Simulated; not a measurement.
For antifluorite Na₂O, r²SCAN (plane waves, PAW) gives:

| Property | Result |
|---|---|
| lattice parameter a | 5.497 Å |
| bulk modulus | 52.5 GPa |
| cohesive energy | 3.02 eV/atom |
| band gap at the measured cell | 2.51 eV |

### Question
What does HSE06 (plane waves, PAW) give for the same quantities?

### Answer

- lattice constant a: 5.508 Å (grows by 0.2 %)
- bulk modulus: 51.7 GPa (decreases by 1.5 %)
- cohesive energy: 2.81 eV/atom (drops by 0.21 eV/atom)
- band gap at the measured cell: 3.37 eV (increases by 0.86 eV)

For comparison: lattice constant a 5.55 Å (measured, room temperature, not corrected to a static lattice; as tabulated in Shukla et al. (1998), arXiv:cond-mat/9803380); cohesive energy 3.05 ± 0.03 eV/atom (worked out here from tabulated enthalpies at 298 K, copied from a table, unchecked, brought to a static lattice with a Debye model, atoms in their spin–orbit ground levels; inputs from the CRC Handbook).

Changes are worked out from the printed values.

Unless a cell is named, each level is at its own relaxed cell (r²SCAN 13.85, HSE06 13.93 Å³/atom).

Density-functional gaps are differences of (generalised) Kohn–Sham levels.

The program's density-functional and Hartree–Fock values are scalar-relativistic unless marked +SOC, with PAW data made under PBE.
